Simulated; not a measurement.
## A computed series for PbO2: response to strain

The reference is PbO$_{2}$ in the rutile structure (space group P4_2/mnm, No. 136; a = 5.082 Å, c = 3.444 Å). Axes: x, y, z lie along a, b, c of the conventional cell.

Strains are applied to the cell and any free atomic positions relax.

The values are results of Kohn–Sham DFT with the PBE functional, run with PAW and 420 eV plane waves, scalar-relativistic without spin-orbit coupling, not measurements.

Notes on the quantities. energy relative to the base: free energy F.

```tsv
case	energy relative to the base	shortest interatomic distance
base	0 meV/atom	4.170 bohr
tensor shear ε_xz = +1.67 %	+1.9 meV/atom	4.138 bohr
tensor shear ε_xz = +1.33 %	+1.2 meV/atom	4.145 bohr
tensor shear ε_xz = +0.33 %	+0.1 meV/atom	4.163 bohr
tensor shear ε_xz = +1.00 %	+0.7 meV/atom	4.151 bohr
tensor shear ε_xz = +0.67 %	+0.3 meV/atom	4.157 bohr
```

Whether these cells are dynamically stable was not tested. The final runs are not spin-polarised.
